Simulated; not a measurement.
Consider CuI in the zinc blende structure (space group F-43m, No. 216; a = 5.939 Å). Axes: x, y, z lie along the cube axes.

The values are results of PBEsol (PAW; 420 eV plane waves; no spin-orbit coupling), not measurements.

For the base:

| Property | Result |
|---|---|
| Gap character | direct at Γ |
| Pressure | 0.0 kbar |
| Shortest interatomic distance | 2.572 Å |

Now apply this change: the symmetric strain tensor [0.0161 0.0123 -0.0002; 0.0123 -0.0183 0.0016; -0.0002 0.0016 -0.0198]; the atoms relax in the strained cell.

### Question
What does the calculation give for the gap character, pressure and shortest interatomic distance after the change?

### Answer
The gap character remains direct at Γ; the pressure (mean of the normal stresses, compression positive) goes from zero to 11.6 kbar; the shortest interatomic distance shrinks by 0.020 Å to 2.552 Å.

Spin-orbit coupling, missing from the scalar runs, can matter with I. No phonon test of stability was made. The final runs are not spin-polarised. k-point labels follow each cell's own Brillouin zone.
